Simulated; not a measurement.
Consider this model of liquid or glassy (it is in mid-quench) Hf$_{12}$O$_{33}$La$_{6}$. The frame is taken from the quench, at a set temperature of 2392 K (mean kinetic temperature of the ramp that ends there 2846 K), run with the CHGNet potential and a short-range wall. O atoms were pushed apart under 1.9 Å during the dynamics, to hinder bonds among them. The volume is set by the preparation, not predicted. It is a model cell: composition and starting density were chosen by hand, and all elements were melted together. The stretch lasted under a few ps.

```
CELL_PARAMETERS angstrom
      8.94793     0.00000     0.00000
      0.00000     8.94793     0.00000
      0.00000     0.00000     8.94793
ATOMIC_POSITIONS crystal
  Hf 0.42710 0.60159 0.62727
  Hf 0.43384 0.36631 0.16912
  Hf 0.49148 0.97751 0.93709
  Hf 0.25759 0.96152 0.59691
  Hf 0.50912 0.17902 0.50604
  Hf 0.78615 0.17338 0.22727
  Hf 0.93592 0.19941 0.82320
  Hf 0.15427 0.37112 0.52341
  Hf 0.82182 0.84569 0.07980
  Hf 0.14180 0.01625 0.10273
  Hf 0.32856 0.26823 0.81272
  Hf 0.03723 0.80601 0.36594
  O  0.84490 0.25428 0.02742
  O  0.91339 0.44572 0.73292
  O  0.28756 0.68036 0.46042
  O  0.64102 0.67314 0.55610
  O  0.10304 0.17323 0.62776
  O  0.54964 0.20460 0.28697
  O  0.87656 0.63259 0.00077
  O  0.85340 0.83833 0.30006
  O  0.52159 0.55624 0.17650
  O  0.27324 0.00941 0.84487
  O  0.36241 0.74875 0.74374
  O  0.20502 0.93925 0.36274
  O  0.49218 0.25760 0.97978
  O  0.74002 0.11866 0.77369
  O  0.97894 0.99505 0.94895
  O  0.26945 0.51548 0.95362
  O  0.76436 0.16323 0.48055
  O  0.98600 0.48299 0.41379
  O  0.48974 0.94791 0.46558
  O  0.45875 0.45788 0.44853
  O  0.98948 0.10439 0.24757
  O  0.08750 0.75216 0.11827
  O  0.53106 0.03907 0.68855
  O  0.36008 0.98136 0.13252
  O  0.79815 0.40220 0.25571
  O  0.67250 0.99634 0.11449
  O  0.65675 0.79062 0.95343
  O  0.16743 0.21186 0.99107
  O  0.23715 0.46434 0.68543
  O  0.29345 0.19185 0.54644
  O  0.01962 0.83055 0.58197
  O  0.21124 0.35211 0.32248
  O  0.50463 0.37696 0.76692
  La 0.77478 0.41485 0.49886
  La 0.66708 0.54832 0.95384
  La 0.07900 0.64453 0.82334
  La 0.74102 0.91680 0.60917
  La 0.01677 0.47554 0.16336
  La 0.46350 0.77040 0.31643
```

Method: PBE, scalar-relativistic without spin-orbit coupling (plane waves to 420 eV, PAW). Sampling: the zone centre alone; Fermi-Dirac width 0.1 eV; no spin polarisation.

Q: What static pressure (without the ions' kinetic part) does the frame have on this sampling and cutoff?

A: 7.27 GPa

Q: Which atoms bear the largest forces, and how large is the r.m.s. force component?

A: O17 (8.73 eV/Å along [-0.83, -0.15, 0.53]), Hf12 (8.33 eV/Å along [0.88, -0.43, 0.21]), O42 (7.99 eV/Å along [0.98, -0.16, -0.14]), Hf1 (7.97 eV/Å along [0.35, -0.84, -0.41]), O23 (7.31 eV/Å along [-0.33, 0.82, 0.46]), O20 (6.98 eV/Å along [-0.99, 0.07, -0.09]), La47 (6.08 eV/Å along [-0.47, -0.82, -0.33]), Hf9 (5.50 eV/Å along [0.92, 0.34, -0.21]). The r.m.s. component is 2.28 eV/Å.
